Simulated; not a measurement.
**(Mg,Zn)O alloys, rock salt start, 64-atom cells**

Cells and atoms relaxed. Order is of the mixed sites (0 random, negative unlike neighbours favoured); cells of high symmetry are ordered arrangements. Enthalpies are against end members in the rock salt type. ZnO need not be stable in the rock salt type, so that mixing against the stable forms can cost more.

All values below come from PBE (plane waves to 420 eV, PAW). Spin–orbit coupling is left out; PBE gaps are too small against experiment.

```
site fractions          space group  order in the first shell  volume (Å³/atom)  mixing enthalpy (meV a site of the first mixed sublattice)  PBE gap (eV)
----------------------  -----------  ------------------------  ----------------  ----------------------------------------------------------  ------------
(1) Mg 0.500, Zn 0.500           P1                     -0.08              9.89                                                         -10          1.86
(2) Mg 0.500, Zn 0.500           Pm                     +0.23              9.90                                                          -5          1.87
(3) Mg 0.500, Zn 0.500           P1                     -0.23              9.89                                                         -12          1.80
(4) Mg 0.500, Zn 0.500           P1                     -0.08              9.89                                                          -9          2.02
(5) Mg 0.750, Zn 0.250           P1                     -0.03              9.76                                                          -7          3.03
(6) Mg 0.875, Zn 0.125           Pm                      0.00              9.69                                                          -4           [?]
```

Problem. Fill in the missing entries.

Solution. 
- (6) Mg 0.875, Zn 0.125, PBE gap (eV): 3.42
